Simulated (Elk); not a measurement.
Worked example: self-consistent single point of NiO (Fm-3m, 4 atoms in the cell) in Elk.

Level of theory: LDA (PW92), all-electron FP-LAPW, Elk's shipped species files, APW+lo basis with extra local orbitals (Elk 10.2.4).

```yaml
crystal:
  lattice:
    - [4.28157, 2.14079, 2.14079]
    - [2.14079, 4.28157, 2.14079]
    - [2.14079, 2.14079, 4.28157]
  atoms:
    - { symbol: Ni, position: [0.00000, 0.00000, 0.00000], spin: 2.0 }
    - { symbol: Ni, position: [0.50000, 0.50000, 0.50000], spin: -2.0 }
    - { symbol: O, position: [0.25000, 0.25000, 0.25000] }
    - { symbol: O, position: [0.75000, 0.75000, 0.75000] }
```
(The spins are starting values, not results.)

Reference input (self-consistent single point, DFT, PBE, all-electron FP-LAPW, Elk's shipped species files, APW+lo basis with extra local orbitals): xctype = 20; spinpol = true; rgkmax = 7.5; swidth = 0.00183747 Ha; ngridk = 7 7 7; reducebf = 0.7; gmaxvr = 16 1/bohr; nxlo = 2; lorbcnd = true; lmaxi = 3; nempty = 10 per atom; maxscl = 100. This run's input differs from it in these lines:

```diff
@@ -2,5 +2,2 @@
   0
-
-xctype
-  20
```

Output, abridged:

```
│ Self-consistent loop started │
│ Loop number : 1 │
 total energy                :     -3196.06901913
 total moment                :   0.7609948057E-15
│ Loop number : 2 │
 total energy                :     -3196.15079480
 total moment                :   0.7818084188E-15
RMS change in Kohn-Sham potential (target) :   0.2793724189     (  0.1000000000E-05)
Absolute change in total energy (target)   :   0.8177567331E-01 (  0.1000000000E-03)
│ Loop number : 3 │
 total energy                :     -3195.62809609
 total moment                :   0.5128079740E-15
RMS change in Kohn-Sham potential (target) :   0.2756689508     (  0.1000000000E-05)
   [... lines left out ...]
│ Loop number : 21 │
 total energy                :     -3186.33652645
 total moment                :   0.3228394730E-15
RMS change in Kohn-Sham potential (target) :   0.2022869983E-05 (  0.1000000000E-05)
Absolute change in total energy (target)   :   0.1727824342E-03 (  0.1000000000E-03)
│ Loop number : 22 │
 total energy                :     -3186.33664661
 total moment                :   0.9910218246E-16
RMS change in Kohn-Sham potential (target) :   0.4110708064E-06 (  0.1000000000E-05)
Absolute change in total energy (target)   :   0.7696076500E-04 (  0.1000000000E-03)
Convergence targets achieved

│ Loop number : 23 │

Energies :
 Fermi                       :     0.215081879245
 xc effective B-field        :    -0.895863130807E-01
 external B-field            :      0.00000000000
 total energy                :     -3186.33665786
 (external B-field energy excluded from total)

Density of states at Fermi energy :    1.745545640
 (states/Hartree/unit cell)

Estimated indirect band gap :   0.1766902678E-01
 from k-point     20 to k-point     37
Estimated direct band gap   :   0.2023506850E-01
 at k-point     37

Charges :
 core                        :    28.00000000
 valence                     :    44.00000000
 interstitial                :    3.698039640
 muffin-tins (core leakage)
  species :    1 (Ni)
   atom    1                 :    26.79212968     (  0.5355691163E-03)
   [... lines left out ...]

Moments :
 interstitial                :  -0.1395722115E-15
 muffin-tins
  species :    1 (Ni)
   atom    1                 :    1.243959674
   atom    2                 :   -1.243959674
  species :    2 (O)
   atom    1                 :   0.1010344425E-21
   atom    2                 :   0.1010344425E-21
 total in muffin-tins        :   0.4440894119E-15
 total moment                :   0.3045172004E-15

│ Self-consistent loop stopped │
```

The run converged in 23 iterations. The count includes the last loop, which Elk runs after its targets are met. The indirect gap on the mesh narrows to 0.0177 Ha, against 0.0378 Ha (1.03 eV) in the reference run, but does not close. The small density of states at the Fermi level comes from the smearing.

The starting cell has typed, rounded lattice constants, without a prior relaxation at this level. Its lattice was rescaled by a random factor within 2.5 % of one. The magnetic order is the one reached from the typed start; others were not searched systematically. Values depend on the basis (sphere radii, cutoffs, local orbitals), which need not be converged. The log's line on a gap gives a spacing of levels on this mesh, which the program prints for metals too.

Cost on one core of a shared machine: roughly 2 min.
